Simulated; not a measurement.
Start of a relaxation of (CdS)7/(KF)9 rock salt (001) superlattice on KF (CdS held in this type, which need not be the stable form):

```yaml
crystal:
  lattice:
    - [3.83252, 0.00000, 0.00000]
    - [0.00000, 3.83252, 0.00000]
    - [0.00000, 0.00000, 43.89550]
  atoms:
    - { symbol: Cd, position: [0.00000, 0.00000, 0.00000] }
    - { symbol: S, position: [0.50000, 0.50000, 0.00000] }
    - { symbol: Cd, position: [0.50000, 0.50000, 0.06348] }
    - { symbol: S, position: [0.00000, 0.00000, 0.06348] }
    - { symbol: Cd, position: [0.00000, 0.00000, 0.12696] }
    - { symbol: S, position: [0.50000, 0.50000, 0.12696] }
    - { symbol: Cd, position: [0.50000, 0.50000, 0.19044] }
    - { symbol: S, position: [0.00000, 0.00000, 0.19044] }
    - { symbol: Cd, position: [0.00000, 0.00000, 0.25392] }
    - { symbol: S, position: [0.50000, 0.50000, 0.25392] }
    - { symbol: Cd, position: [0.50000, 0.50000, 0.31740] }
    - { symbol: S, position: [0.00000, 0.00000, 0.31740] }
    - { symbol: Cd, position: [0.00000, 0.00000, 0.38088] }
    - { symbol: S, position: [0.50000, 0.50000, 0.38088] }
    - { symbol: K, position: [0.50000, 0.50000, 0.44349] }
    - { symbol: F, position: [0.00000, 0.00000, 0.44349] }
    - { symbol: K, position: [0.00000, 0.00000, 0.50523] }
    - { symbol: F, position: [0.50000, 0.50000, 0.50523] }
    - { symbol: K, position: [0.50000, 0.50000, 0.56697] }
    - { symbol: F, position: [0.00000, 0.00000, 0.56697] }
    - { symbol: K, position: [0.00000, 0.00000, 0.62870] }
    - { symbol: F, position: [0.50000, 0.50000, 0.62870] }
    - { symbol: K, position: [0.50000, 0.50000, 0.69044] }
    - { symbol: F, position: [0.00000, 0.00000, 0.69044] }
    - { symbol: K, position: [0.00000, 0.00000, 0.75218] }
    - { symbol: F, position: [0.50000, 0.50000, 0.75218] }
    - { symbol: K, position: [0.50000, 0.50000, 0.81392] }
    - { symbol: F, position: [0.00000, 0.00000, 0.81392] }
    - { symbol: K, position: [0.00000, 0.00000, 0.87565] }
    - { symbol: F, position: [0.50000, 0.50000, 0.87565] }
    - { symbol: K, position: [0.50000, 0.50000, 0.93739] }
    - { symbol: F, position: [0.00000, 0.00000, 0.93739] }
```

The numbers are results of PBE (plane waves to 420 eV, PAW), not measurements. Spin–orbit coupling is left out. Its k-point mesh 8×8×1, Fermi–Dirac width 0.01 eV.

Held fixed: cell quantities a, b, angles; free forces relaxed under 0.02 eV/Å.

What does it relax into, and how much energy is released?

The energy falls by 0.274 eV, and the end has space group P4/mmm, which the start had and the run cannot lower.

```yaml
crystal:
  lattice:
    - [3.83252, 0.00000, 0.00000]
    - [0.00000, 3.83252, 0.00000]
    - [0.00000, 0.00000, 44.36798]
  atoms:
    - { symbol: Cd, position: [0.00000, 0.00000, 0.00339] }
    - { symbol: S, position: [0.50000, 0.50000, 0.00324] }
    - { symbol: Cd, position: [0.50000, 0.50000, 0.06480] }
    - { symbol: S, position: [0.00000, 0.00000, 0.06523] }
    - { symbol: Cd, position: [0.00000, 0.00000, 0.12796] }
    - { symbol: S, position: [0.50000, 0.50000, 0.12778] }
    - { symbol: Cd, position: [0.50000, 0.50000, 0.19044] }
    - { symbol: S, position: [0.00000, 0.00000, 0.19044] }
    - { symbol: Cd, position: [0.00000, 0.00000, 0.25293] }
    - { symbol: S, position: [0.50000, 0.50000, 0.25310] }
    - { symbol: Cd, position: [0.50000, 0.50000, 0.31608] }
    - { symbol: S, position: [0.00000, 0.00000, 0.31565] }
    - { symbol: Cd, position: [0.00000, 0.00000, 0.37749] }
    - { symbol: S, position: [0.50000, 0.50000, 0.37764] }
    - { symbol: K, position: [0.50000, 0.50000, 0.44703] }
    - { symbol: F, position: [0.00000, 0.00000, 0.44474] }
    - { symbol: K, position: [0.00000, 0.00000, 0.50697] }
    - { symbol: F, position: [0.50000, 0.50000, 0.50756] }
    - { symbol: K, position: [0.50000, 0.50000, 0.56831] }
    - { symbol: F, position: [0.00000, 0.00000, 0.56815] }
    - { symbol: K, position: [0.00000, 0.00000, 0.62932] }
    - { symbol: F, position: [0.50000, 0.50000, 0.62937] }
    - { symbol: K, position: [0.50000, 0.50000, 0.69044] }
    - { symbol: F, position: [0.00000, 0.00000, 0.69044] }
    - { symbol: K, position: [0.00000, 0.00000, 0.75156] }
    - { symbol: F, position: [0.50000, 0.50000, 0.75152] }
    - { symbol: K, position: [0.50000, 0.50000, 0.81257] }
    - { symbol: F, position: [0.00000, 0.00000, 0.81274] }
    - { symbol: K, position: [0.00000, 0.00000, 0.87391] }
    - { symbol: F, position: [0.50000, 0.50000, 0.87333] }
    - { symbol: K, position: [0.50000, 0.50000, 0.93386] }
    - { symbol: F, position: [0.00000, 0.00000, 0.93614] }
```
